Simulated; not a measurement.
Start of a relaxation of bcc Nb (0 0 1) on rutile SnO2 (1 1 0) (film strained to the substrate, started from cuts of the bulks and a machine-learned relaxation; slabs Sn8O14 and Nb12, which can lie off the formulas), prepared with a machine-learned potential:

```
CELL_PARAMETERS angstrom
      6.82701     0.00000     0.08788
      0.00000     3.23842    -0.04884
      0.88510    -0.09741    22.87450
ATOMIC_POSITIONS crystal
  Sn 0.56287 0.92451 0.04617
  Sn 0.03097 0.49309 0.04721
  O  0.72919 0.43223 0.07284
  O  0.34754 0.42439 0.04141
  Sn 0.97816 0.97672 0.19750
  Sn 0.47485 0.46535 0.19379
  O  0.04558 0.98648 0.10486
  O  0.16847 0.47576 0.19983
  O  0.78337 0.47477 0.19472
  O  0.46914 0.95319 0.13624
  Sn 0.45154 0.98863 0.34358
  Sn 0.94833 0.50062 0.34789
  O  0.46688 0.97547 0.25213
  O  0.64300 0.48991 0.34342
  O  0.25668 0.49010 0.34736
  O  0.95861 0.98985 0.28934
  Sn 0.95497 0.04367 0.49824
  Sn 0.43844 0.47431 0.49318
  O  0.92966 0.01400 0.40551
  O  0.13870 0.53853 0.47701
  O  0.75035 0.54213 0.49351
  O  0.46360 0.97894 0.43626
  Nb 0.41744 0.14362 0.66074
  Nb 0.91648 0.14156 0.66060
  Nb 0.68838 0.61224 0.58983
  Nb 0.17450 0.62283 0.59040
  Nb 0.37976 0.18786 0.80661
  Nb 0.88076 0.18560 0.80659
  Nb 0.65009 0.66585 0.73441
  Nb 0.15173 0.66744 0.73420
  Nb 0.34274 0.27408 0.95092
  Nb 0.83873 0.18710 0.95009
  Nb 0.60836 0.70560 0.87981
  Nb 0.10900 0.70636 0.88065
```

These are PBE (plane waves to 420 eV, PAW) values and carry that method's errors. Spin–orbit coupling is left out; the runs are not spin-polarised. Its k-point mesh 5×10×1, Fermi–Dirac width 0.05 eV.

Held fixed: cell quantities a, b, gamma; free forces relaxed under 0.04 eV/Å.

Task: What does it relax into, and how much energy is released?

Result: The energy falls by 1.158 eV, and the end has space group P1.

```
CELL_PARAMETERS angstrom
      6.82583     0.00175     0.15422
      0.00130     3.23649    -0.12202
      1.10342    -0.60941    23.16883
ATOMIC_POSITIONS crystal
  Sn 0.58511 0.85743 0.04634
  Sn 0.04242 0.36172 0.05377
  O  0.73974 0.37152 0.07635
  O  0.37590 0.35039 0.03121
  Sn 0.00368 0.92985 0.20071
  Sn 0.50112 0.42622 0.19310
  O  0.06531 0.88652 0.10777
  O  0.19305 0.42992 0.20084
  O  0.80965 0.42766 0.19595
  O  0.48871 0.89968 0.13621
  Sn 0.46933 0.99561 0.34089
  Sn 0.96296 0.49918 0.34845
  O  0.49088 0.95310 0.25078
  O  0.65859 0.49563 0.34078
  O  0.27298 0.49757 0.34535
  O  0.98050 0.97230 0.29075
  Sn 0.97718 0.06780 0.49494
  Sn 0.43631 0.56397 0.48792
  O  0.92215 0.02563 0.40525
  O  0.14530 0.55358 0.46437
  O  0.75987 0.57496 0.51079
  O  0.48630 0.03917 0.43393
  Nb 0.38419 0.15431 0.66524
  Nb 0.88497 0.15287 0.66215
  Nb 0.64899 0.61846 0.59748
  Nb 0.17367 0.61588 0.59460
  Nb 0.34079 0.23353 0.80811
  Nb 0.83734 0.23398 0.80835
  Nb 0.61116 0.69258 0.73431
  Nb 0.10815 0.69108 0.73285
  Nb 0.30578 0.30721 0.94432
  Nb 0.83272 0.30957 0.94681
  Nb 0.57707 0.77301 0.88005
  Nb 0.07701 0.77088 0.87614
```
